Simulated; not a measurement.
Step 2 of the relaxation of N on the S site + 1 H in zinc-blende ZnS, charge 0: positions (Å) and forces (eV/Å). The numbers are results of PBE, PAW (plane waves to 420 eV), not measurements. 2×2×2 shifted k-points, no spin polarisation. The relaxation began from host sites, with small random moves. Other starts of this defect can end lower.

```
65
Lattice="10.8872 0.0000 0.0000 0.0000 0.0000 -10.8872 0.0000 10.8872 0.0000" Properties=species:S:1:pos:R:3:forces:R:3 pbc="T T T"
Zn     0.0119     0.0029     0.0000    0.0426   -0.0512    0.0475
Zn    -0.1328     2.6429    -2.8732   -0.5265   -1.0820   -0.4473
Zn     2.6552     2.8753    -0.0600   -0.4634    0.4438   -0.6388
Zn     2.7292    -0.0080    -2.7095    0.0889   -0.0015    0.1068
N      1.5430     4.2792    -1.1844   -1.4556   -1.4497   -1.3250
S      1.3538     1.3406    -4.0783    0.1816    0.2278    0.0433
S      4.0607     1.3939    -1.3559   -0.1424   -0.0536    0.0394
S      4.0341     4.0879    -4.0285    0.1060   -0.0361   -0.2935
Zn     0.0841     5.3377    -0.0662    0.8706   -0.1961   -0.4543
Zn    -0.0043     8.1384    -2.7116    0.0306    0.0746   -0.0424
Zn     2.7096     8.1702    -0.0008    0.1010   -0.1500    0.0448
Zn     2.6362     5.3981    -2.6454   -0.3632   -0.6003    0.8536
S      1.3620     9.5202    -1.3613   -0.0658    0.0401   -0.0348
S      1.3713     6.7610    -4.0278   -0.1923    0.1824   -0.4126
S      4.0645     6.7729    -1.3713    0.0516    0.2509    0.1405
S      4.0762     9.5185    -4.0767    0.0280    0.0157   -0.0173
Zn     0.0132    -0.0003    -5.4402   -0.1810   -0.1512   -0.1181
Zn     0.0226     2.7108    -8.1733   -0.0934    0.0517   -0.1112
Zn     2.7251     2.7297    -5.4495    0.0533    0.0429    0.0350
Zn     2.7125     0.0130    -8.1874   -0.0214    0.0636   -0.0558
S      1.3671     4.0861    -6.8142   -0.0360   -0.0528    0.0657
S      1.3741     1.4099    -9.5895   -0.0261   -0.1730    0.1876
S      4.0810     1.3616    -6.8070   -0.0315   -0.0067    0.0277
S      4.0497     4.0811    -9.5413    0.3862    0.1238    0.1744
Zn     0.0086     5.4439    -5.4596    0.0925    0.0968    0.0359
Zn     0.0195     8.1529    -8.1746   -0.0421   -0.0045   -0.0156
Zn     2.7098     8.1468    -5.4303    0.0037   -0.0489    0.0481
Zn     2.7248     5.4507    -8.1808    0.0517    0.0228    0.0522
S      1.3638     9.5262    -6.8045    0.0186    0.0214    0.0054
S      1.3661     6.7867    -9.5196   -0.0602    0.0897   -0.1478
S      4.0818     6.7990    -6.7982   -0.0014   -0.0174    0.0334
S      4.0852     9.5328    -9.5299   -0.0342   -0.0467    0.0118
Zn     5.4195     0.0168    -0.0102    0.0174    0.0009   -0.0251
Zn     5.4137     2.7208    -2.7187    0.0380   -0.0130   -0.0224
Zn     8.1644     2.7301     0.0002   -0.0520    0.0202    0.0247
Zn     8.1622     0.0002    -2.7105   -0.1372   -0.1487   -0.1802
S      6.7923     4.0725    -1.3622    0.0456    0.0303    0.0080
S      6.7961     1.3670    -4.0795    0.0448   -0.0146   -0.0006
S      9.5160     1.3479    -1.3720    0.1742    0.2211    0.1179
S      9.5283     4.0718    -4.0827   -0.2183    0.4483   -0.1861
Zn     5.4380     5.4556    -0.0038   -0.0624   -0.0591    0.0548
Zn     5.4328     8.1491    -2.7006   -0.0453   -0.0191   -0.0339
Zn     8.1727     8.1510    -0.0074    0.0812   -0.0737   -0.0229
Zn     8.1493     5.4443    -2.7003    0.0449    0.1024    0.0654
S      6.8030     9.5189    -1.3574   -0.0056    0.0490    0.0142
S      6.7997     6.8000    -4.0825    0.0388   -0.0579    0.0498
S      9.5815     6.7679    -1.3498   -0.3245   -0.0087   -0.0003
S      9.5301     9.5199    -4.0768    0.0031    0.0116   -0.0061
Zn     5.4448    -0.0069    -5.4419   -0.0379    0.0024    0.0079
Zn     5.4356     2.7229    -8.1790   -0.0618    0.0592   -0.0226
Zn     8.1533     2.7211    -5.4537   -0.0717   -0.1156   -0.0901
Zn     8.1643    -0.0028    -8.1752   -0.0006   -0.0118    0.0208
S      6.8071     4.0924    -6.8139   -0.0076   -0.0650    0.0197
S      6.7996     1.3629    -9.5320    0.0616    0.0025   -0.0180
S      9.5336     1.3613    -6.8094   -0.0076    0.0145    0.0146
S      9.5565     4.0965    -9.5792   -0.0570   -0.2617    0.2487
Zn     5.4307     5.4240    -5.4280   -0.0944    0.0009    0.0516
Zn     5.4398     8.1602    -8.1616   -0.0031    0.0149   -0.0149
Zn     8.1680     8.1519    -5.4387   -0.0155    0.0604   -0.0297
Zn     8.1904     5.4220    -8.1974   -0.0245    0.0751    0.0061
S      6.8028     9.5261    -6.8041    0.0547   -0.0276    0.0087
S      6.8068     6.8001    -9.5252    0.0104    0.0050   -0.0151
S      9.5246     6.7986    -6.8121    0.0347   -0.0280    0.0362
S      9.5300     9.5216    -9.5309    0.0326    0.0352   -0.0105
H      0.8472     3.5709    -1.8466    2.1742    2.1235    2.0903
```

The cell's energy here lies 0.87 eV above the relaxed end, reached after 9 steps.
